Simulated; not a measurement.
The starting structures come from a database of crystals and need not be the phases stable at ambient conditions.

# Evanescent states of BaSnF4 (P4/nmm, not sure to be the ambient phase, 12 atoms a cell, 17.6 Å³ an atom, -2 GPa at this level) along the normal of (111)

Method: PBEsol (plane waves, PAW).

The gap is the functional's own, uncorrected, and κ follows it; spin-orbit coupling is left out. Mid-gap values are interpolated between the computed energies.

Energies count from the valence-band top; κ is the least over a 6×4 mesh across the current.

| E (eV) | κ (1/Å) | where |
|---|---|---|
| 0.09 | 0.137 | off Γ |
| 0.26 | 0.218 | off Γ |
| 0.42 | 0.260 | off Γ |
| 0.59 | 0.287 | off Γ |
| 0.77 | 0.305 | off Γ |
| 0.94 | … | off Γ |
| 1.10 | … | off Γ |
| 1.27 | … | off Γ |
| 1.45 | … | off Γ |
| 1.61 | … | off Γ |
| 1.78 | … | off Γ |
| 1.96 | … | off Γ |
| 2.12 | … | off Γ |
| 2.29 | 0.287 | off Γ |
| 2.46 | … | off Γ |
| 2.63 | … | off Γ |
| 2.81 | 0.230 | off Γ |
| 2.98 | 0.203 | off Γ |
| 3.15 | 0.169 | off Γ |
| 3.31 | 0.122 | off Γ |
| 3.48 | 0.012 | off Γ |

Q: Complete the blanks.

A: 
- 0.94, κ (1/Å): 0.317
- 1.10, κ (1/Å): 0.324
- 1.27, κ (1/Å): 0.327
- 1.45, κ (1/Å): 0.327
- 1.61, κ (1/Å): 0.324
- 1.78, κ (1/Å): 0.318
- 1.96, κ (1/Å): 0.310
- 2.12, κ (1/Å): 0.300
- 2.46, κ (1/Å): 0.271
- 2.63, κ (1/Å): 0.253
